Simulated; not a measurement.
As vacancy + 1 H in zinc-blende BAs: one set of geometries, relaxed with PBE, evaluated (PAW, plane waves to 420 eV, 500 eV under r2SCAN) with PBE, r2SCAN.

Set-up: 64-site cell; 2×2×2 shifted k-points; start: the As site; 1 H on the vacancy's neighbours; not converged in cell size; relaxed from one start, so a lower configuration may exist; at charge 0 the total moment is zero, the moments on the atoms being opposed (a broken-symmetry state).

```tsv
quantity	PBE	r2SCAN
largest moment on one atom at charge +2 (μB)	0.00	0.00
neutral formation energy against rhombohedral As, H2 molecule in a box (eV)	4.22	4.40
largest moment on one atom at charge 0 (μB)	0.13	0.27
```

The program is a code for electronic structure.
